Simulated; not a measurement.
**What two layers a cell, second turned by 180° and shifted by a/√3 the other way, start P6_3/mmc does to WS2**

Start from WS₂ in the 2H-MoS2 type structure (space group P6_3/mmc, No. 194; a = 3.170 Å, c = 12.492 Å; layered, stacked along the Cartesian z axis).

Perturbation: the layers are restacked (two layers a cell, second turned by 180° and shifted by a/√3 the other way, start P6_3/mmc; a/√3 is a third of the long diagonal of a hexagonal layer's cell, and shifts in brackets are in units of the in-plane vectors) and relaxed. Each W then sits directly over a W of the next layer, where in the base it sits over S.

Calculations: r2SCAN+rVV10, no spin-orbit coupling. k-mesh 12×12×3 (Γ-centred); smearing 0.05 eV (Fermi–Dirac).

```json
[
 {"quantity": "volume per atom", "base": "18.12 Å³", "changed": "18.34 Å³", "shift": "+0.225 Å³"},
 {"quantity": "lattice parameter a", "base": "5.990 bohr", "changed": "5.996 bohr", "shift": "+0.0055 bohr"},
 {"quantity": "c/a ratio", "base": "3.941", "changed": "3.979", "shift": "+0.038"},
 {"quantity": "energy relative to the base (σ→0)", "base": "0 meV/atom", "changed": "+6 meV/atom", "shift": "+6 meV/atom"},
 {"quantity": "band gap", "base": "1.13 eV", "changed": "1.22 eV", "shift": "+0.09 eV"},
 {"quantity": "gap character (in this cell's own zone, which can be folded)", "base": "indirect, Γ → K–Γ (47 % along)", "changed": "indirect, Γ → K–Γ (47 % along)", "shift": "–"},
 {"quantity": "width of the top valence band", "base": "1.91 eV", "changed": "1.84 eV", "shift": "-0.07 eV"}
]
```

Spin-orbit coupling, missing from the scalar runs, can matter with W. No phonon test of stability was made.
